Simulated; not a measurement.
Formation energy of the charge states +1 to −2 of C on the O site (C_O) in corundum (start: the O site; 120-site cell, 2×2×2 Γ-centred sampling) against the Fermi level, O-rich (Δμ(O) = 0.00 eV, Δμ(C) = -4.05 eV, bounded by CO2 (Pa-3); only phases computed here count, gases as isolated molecules at 0 K). All values below come from PBE, PAW (plane waves to 420 eV).

Details: 120-site cell; 2×2×2 Γ-centred k-points; host gap 5.85 eV; charged states image-corrected; charges above +1 weren't run, so a +2 state near the valence band edge isn't ruled out; not converged in cell size; flagged in the runs: a host whose relaxation on this sampling wasn't shown to rest.

```json
[
 {"E_F − E_VBM (eV)": "0.00", "q = +1": "12.19", "q = 0": "13.56", "q = −1": "16.12", "q = −2": "20.30"},
 {"E_F − E_VBM (eV)": "0.73", "q = +1": "12.92", "q = 0": "13.56", "q = −1": "15.39", "q = −2": "18.84"},
 {"E_F − E_VBM (eV)": "1.46", "q = +1": "13.65", "q = 0": "13.56", "q = −1": "14.65", "q = −2": "17.38"},
 {"E_F − E_VBM (eV)": "2.19", "q = +1": "14.38", "q = 0": "13.56", "q = −1": "13.92", "q = −2": "15.92"},
 {"E_F − E_VBM (eV)": "2.92", "q = +1": "15.11", "q = 0": "13.56", "q = −1": "13.19", "q = −2": "14.45"},
 {"E_F − E_VBM (eV)": "3.66", "q = +1": "15.84", "q = 0": "13.56", "q = −1": "12.46", "q = −2": "12.99"},
 {"E_F − E_VBM (eV)": "4.39", "q = +1": "16.58", "q = 0": "13.56", "q = −1": "11.73", "q = −2": "11.53"},
 {"E_F − E_VBM (eV)": "5.12", "q = +1": "17.31", "q = 0": "13.56", "q = −1": "11.00", "q = −2": "10.07"},
 {"E_F − E_VBM (eV)": "5.85", "q = +1": "18.04", "q = 0": "13.56", "q = −1": "10.27", "q = −2": "8.60"}
]
```

Crossings of the lowest lines: (+1/0) at 1.37 eV; (0/−1) at 2.56 eV; (−1/−2) at 4.19 eV.
